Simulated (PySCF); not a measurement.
PySCF 2.14.0, WB97X/def2-svp: Al2(mu-Me)2(OH)4 ([CH3][Al]([OH])[OH].[CH3][Al]([OH])[OH]), 18 atoms. The geometry is a generated start, not checked to be a minimum at this level.

```
Item                                       Value
-------------------------------  ---------------
task                                      energy
method                                     wb97x
basis                                   def2-svp
mol.max_memory                           7000 MB
mf.init_guess                    minao (default)
mf.DIIS                          CDIIS (default)
mf.diis_space                        8 (default)
mf.conv_tol                      1e-09 (default)
mf.grids.level                       3 (default)
basis functions (reference run)              170
grid points (reference run)               221008
```

```xyz
18

Al     1.2849    -0.0561     0.0388
Al    -1.2812     0.0528     0.0857
C     -0.1152     1.7660    -0.2179
H      0.9385     1.9137     0.0815
H     -0.6806     2.4825     0.3845
H     -0.1871     2.0972    -1.2546
O      1.8339     0.0743     1.5878
H      2.0781     0.0823     2.4983
O      2.2673     0.1143    -1.2739
H      2.7759     0.1423    -2.0672
C      0.1035    -1.7643    -0.2102
H     -0.9424    -1.9079     0.1244
H      0.6889    -2.4783     0.3807
H      0.1439    -2.1025    -1.2476
O     -1.7802    -0.0629     1.6544
H     -1.9638    -0.0442     2.5785
O     -2.3141    -0.1378    -1.1844
H     -2.8504    -0.1716    -1.9589
```
Charge 0, spin multiplicity 1.

The reference run uses exact four-centre integrals. Each setting ran once; only counts and results are compared.

Settings tried, all else as in the reference:
- density fitting of J alone, exact K
- COSX exchange (sgx_fit, pjs) with fitted J, mf.with_df.grids_level_i = 1, mf.with_df.grids_level_f = 1
- COSX exchange (sgx_fit, pjs) with fitted J, mf.with_df.grids_level_i = 1, mf.with_df.grids_level_f = 3
- density fitting, auxbasis = autoaux
- COSX exchange (sgx_fit, pjs) with fitted J, mf.with_df.grids_level_i = 1, mf.with_df.grids_level_f = 4
- COSX exchange (sgx_fit, pjs) with fitted J, mf.with_df.grids_level_i = 1, mf.with_df.grids_level_f = 2 (default)
- density fitting, auxbasis = def2-universal-jfit
- density fitting

Problem. Which of these stay within 1.0 meV/atom in energy of the reference run?

Solution. Within it: density fitting, auxbasis = autoaux; density fitting; COSX exchange (sgx_fit, pjs) with fitted J, mf.with_df.grids_level_i = 1, mf.with_df.grids_level_f = 1; COSX exchange (sgx_fit, pjs) with fitted J, mf.with_df.grids_level_i = 1, mf.with_df.grids_level_f = 2 (default); density fitting of J alone, exact K; COSX exchange (sgx_fit, pjs) with fitted J, mf.with_df.grids_level_i = 1, mf.with_df.grids_level_f = 4; COSX exchange (sgx_fit, pjs) with fitted J, mf.with_df.grids_level_i = 1, mf.with_df.grids_level_f = 3. Outside: density fitting, auxbasis = def2-universal-jfit.

```csv
setting,energy against the reference
"density fitting, auxbasis = autoaux",−0.035 meV/atom
density fitting,−0.15 meV/atom
"COSX exchange (sgx_fit, pjs) with fitted J, mf.with_df.grids_level_i = 1, mf.with_df.grids_level_f = 1",−0.23 meV/atom
"COSX exchange (sgx_fit, pjs) with fitted J, mf.with_df.grids_level_i = 1, mf.with_df.grids_level_f = 2 (default)",−0.25 meV/atom
"density fitting of J alone, exact K",−0.26 meV/atom
"COSX exchange (sgx_fit, pjs) with fitted J, mf.with_df.grids_level_i = 1, mf.with_df.grids_level_f = 4",−0.26 meV/atom
"COSX exchange (sgx_fit, pjs) with fitted J, mf.with_df.grids_level_i = 1, mf.with_df.grids_level_f = 3",−0.26 meV/atom
"density fitting, auxbasis = def2-universal-jfit",+470 meV/atom
```

Total energies are compared; such shifts often cancel in part in energy differences. sgx_fit (COSX, pjs=True) fits J as well, so its difference is the sum of the grid's shift in exchange and the fit's in Coulomb. def2-universal-jfit is made for Coulomb alone and misses functions that exchange needs. Also tried and not ranked: density fitting, auxbasis = def2-universal-jkfit (same energy as a listed run). The tolerance is a choice made for this comparison.
